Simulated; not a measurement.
The starting structures come from a database of crystals and need not be the phases stable at ambient conditions.

```yaml
crystal:
  lattice:
    - [6.63604, 0.00000, 0.00000]
    - [3.31802, 6.61603, 0.00000]
    - [3.31802, -0.55468, 1.83360]
  atoms:
    - { symbol: Si, position: [0.60366, 0.06301, 0.06301] }
    - { symbol: Si, position: [0.39634, 0.93699, 0.93699] }
    - { symbol: Si, position: [0.77032, 0.56301, 0.56301] }
    - { symbol: Si, position: [0.22968, 0.43699, 0.43699] }
```

Space group of this cell: P6_3/mmc. The cell is taken as given.

Transport runs along the normal of the first two printed cell vectors, the (111) plane of the conventional cell.

The gap is the functional's own. No spin-orbit coupling. Mid-gap values are interpolated on the energy grid.

Problem. Predict the band gap and the smallest decay constant κ at mid-gap from r2SCAN.

Solution. Gap 0.60 eV on a 16×16×16 mesh; κ ≈ 0.09 1/Å, at the zone-edge point (0, 0.5) in fractions of the plane's reciprocal vectors, with the zone centre close behind.
